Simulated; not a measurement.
## PtSe2: response to strain

The reference is PtSe2 in the CdI2 type structure (space group P-3m1, No. 164; a = 3.739 Å, c = 4.635 Å; layered; relaxed with 0.1 eV smearing). Axes: x lies along a and z along c of the hexagonal cell.

Strains are applied to the cell and any free atomic positions relax.

Computed with Kohn–Sham DFT with the PBEsol-D3(BJ) functional, run with PAW and 420 eV plane waves, scalar-relativistic without spin-orbit coupling.

Notes on the quantities. pressure: mean of the normal stresses, compression positive; energy relative to the base: free energy F.

| case | pressure | energy relative to the base | shortest interatomic distance |
|---|---|---|---|
| base | 0.0 GPa | 0 meV/atom | 2.500 Å |
| uniaxial strain ε_zz = −3.00 % | 2.4 GPa | +5.4 meV/atom | 2.491 Å |
| uniaxial strain ε_zz = −2.50 % | 2.0 GPa | +3.7 meV/atom | 2.493 Å |
| uniaxial strain ε_zz = −2.00 % | 1.5 GPa | +2.3 meV/atom | 2.494 Å |
| uniaxial strain ε_zz = −1.50 % | 1.1 GPa | +1.3 meV/atom | 2.496 Å |
| uniaxial strain ε_zz = −1.00 % | 0.7 GPa | +0.6 meV/atom | 2.497 Å |
| uniaxial strain ε_zz = −0.50 % | 0.4 GPa | +0.1 meV/atom | 2.498 Å |
| uniaxial strain ε_zz = +0.50 % | -0.3 GPa | +0.1 meV/atom | 2.501 Å |
| uniaxial strain ε_zz = +1.50 % | -1.0 GPa | +1.1 meV/atom | 2.503 Å |
| uniaxial strain ε_zz = +2.50 % | -1.5 GPa | +3.0 meV/atom | 2.505 Å |

No phonon test of stability was made. All final runs are without spin polarisation.
